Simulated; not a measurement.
MoPt₂ (Immm, No. 71) was calculated with PBEsol (plane waves, PAW).

Run with plane-wave cutoff 520 eV, 24×24×24 k mesh, Fermi–Dirac smearing 0.05 eV, no spin polarisation, scalar-relativistic PAW data made under PBE.

Equation-of-state points:

```csv
V (Å³/atom),E − E_lowest (meV/atom),P (GPa)
14.272,24.54,13.77
14.570,5.89,6.48
14.867,0.00,0.00
15.164,5.43,-5.74
15.462,20.90,-10.83
```

### Question
What bulk modulus B0 and pressure derivative B′ does a third-order Birch–Murnaghan fit give?

### Answer
V0 = 14.867 Å³/atom, B0 = 305 GPa, B′ = 5.0 (fit to the energies at full precision).

Shape and atoms are relaxed at each volume.

Note: the relaxation could not lower the start's symmetry, so the cell can be a saddle point above a distorted one.

Spin–orbit coupling is not included.

Static lattice: no zero-point or thermal effects.

The program is a quantum-chemistry and plane-wave code.
